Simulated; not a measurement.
Start of a relaxation of fcc Pt (1 1 1) on wurtzite ZnO (0 0 1) (film strained to the substrate, faces as cut), prepared with a machine-learned potential:

```xyz
52
Lattice="5.6802 0.0000 -0.0093 -2.8401 4.9192 0.0098 0.4276 0.0291 25.7953" Properties=species:S:1:pos:R:3 pbc="T T T"
Zn     1.0435     1.9176     0.9713
Zn     4.0012     3.5166     0.9504
Zn     3.9139    -0.2729     0.9398
Zn     1.9278     3.3045     3.6402
Zn    -0.9206     4.9478     3.6170
Zn     4.7491     1.6555     3.5850
O      0.9717     1.6740     3.0072
O      3.8177     3.3092     2.9890
O      3.8111     0.0079     2.9850
O      1.8960     3.2907     5.6272
O     -0.9440     4.9319     5.6149
O      4.7340     1.6486     5.5910
Zn     0.9429     1.6462     6.2914
Zn     3.7964     3.2875     6.2850
Zn     3.7875     0.0154     6.2875
Zn     1.8948     3.2838     8.9693
Zn    -0.9492     4.9219     8.9733
Zn     4.7309     1.6454     8.9636
O      0.9440     1.6451     8.2788
O      3.7860     3.2838     8.2712
O      3.7852     0.0053     8.2736
O      1.9208     3.2830    10.9527
O     -0.9287     4.9194    10.9544
O      4.7502     1.6434    10.9443
Zn     0.9659     1.6411    11.6249
Zn     3.8148     3.2820    11.6406
Zn     3.8044     0.0014    11.6252
Zn     1.9782     3.2779    14.2370
Zn    -0.9077     4.9553    14.2836
Zn     4.7755     1.6112    14.2668
O      1.0017     1.6520    13.6036
O      3.8718     3.2814    13.6310
O      3.8359    -0.0043    13.6048
O      2.0340     3.3572    16.2246
O     -0.6478     4.9948    16.2579
O      5.1313     1.5553    16.2228
Pt     3.2998     3.2615    17.9018
Pt     0.1542     3.2954    17.0356
Pt     4.4107     0.6303    17.9515
Pt     1.5757     1.0662    17.9861
Pt     3.1444     0.0013    20.1517
Pt     0.3166     0.0202    20.2003
Pt     1.7263     2.5175    20.1725
Pt    -1.0732     2.5032    20.0902
Pt     0.3366     1.6719    22.4316
Pt     3.1250     1.6592    22.3993
Pt    -1.1175     4.0593    22.4497
Pt     1.7136     4.1496    22.4551
Pt     3.0145     3.2465    24.7520
Pt     0.3226     3.2630    24.8014
Pt     4.5607     0.9473    24.6283
Pt     1.7146     0.6659    24.7083
```

Level of theory: PBE (plane waves to 420 eV, PAW). Spin–orbit coupling is left out; the runs are not spin-polarised. Its k-point mesh 5×5×1, Fermi–Dirac width 0.05 eV.

Held fixed: cell quantities a, b, gamma; free forces relaxed under 0.04 eV/Å.

Q: What does it relax into, and how much energy is released?

A: The energy falls by 0.494 eV, and the end has space group P1.

```xyz
52
Lattice="5.6802 0.0000 0.0028 -2.8401 4.9192 0.0288 0.4825 0.1605 25.7741" Properties=species:S:1:pos:R:3 pbc="T T T"
Zn     1.1018     1.9348     1.0214
Zn     3.9299     3.6931     1.0368
Zn     3.8839    -0.2765     0.9746
Zn     2.0313     3.4067     3.6847
Zn    -0.8058     5.0584     3.6678
Zn     4.8442     1.7533     3.5883
O      1.0792     1.7812     2.9699
O      3.9142     3.4315     2.9770
O      3.9125     0.0965     2.9098
O      2.0159     3.3911     5.6480
O     -0.8223     5.0334     5.6394
O      4.8497     1.7468     5.5814
Zn     1.0537     1.7441     6.2907
Zn     3.9183     3.3794     6.3025
Zn     3.9104     0.1159     6.2909
Zn     2.0132     3.3679     8.9561
Zn    -0.8297     5.0095     8.9670
Zn     4.8520     1.7299     8.9568
O      1.0621     1.7333     8.2738
O      3.9087     3.3714     8.2853
O      3.9064     0.0961     8.2710
O      2.0160     3.3582    10.9438
O     -0.8271     4.9987    10.9533
O      4.8538     1.7172    10.9408
Zn     1.0674     1.7161    11.6050
Zn     3.9088     3.3545    11.6155
Zn     3.9051     0.0719    11.5968
Zn     2.0458     3.3394    14.2609
Zn    -0.8384     5.0028    14.2787
Zn     4.8438     1.6754    14.2588
O      1.0700     1.7150    13.5929
O      3.9278     3.3426    13.6058
O      3.9061     0.0556    13.5852
O      2.0160     3.3750    16.2166
O     -0.7402     4.9262    16.2284
O      4.9885     1.7319    16.2074
Pt     3.0979     3.3172    17.9628
Pt     0.1878     3.3339    17.1522
Pt     4.4095     0.8246    17.9517
Pt     1.5962     0.9338    17.9598
Pt     3.0692     0.0192    20.1236
Pt     0.2076     0.0508    20.1832
Pt     1.5875     2.5093    20.1421
Pt    -1.2037     2.5472    20.1299
Pt     0.2223     1.7007    22.4147
Pt     3.0120     1.6942    22.4210
Pt    -1.2185     4.1181    22.4645
Pt     1.6190     4.1356    22.4391
Pt     2.9671     3.2780    24.8680
Pt     0.2255     3.2804    24.8638
Pt     4.4590     0.9256    24.5793
Pt     1.6178     0.7374    24.7651
```
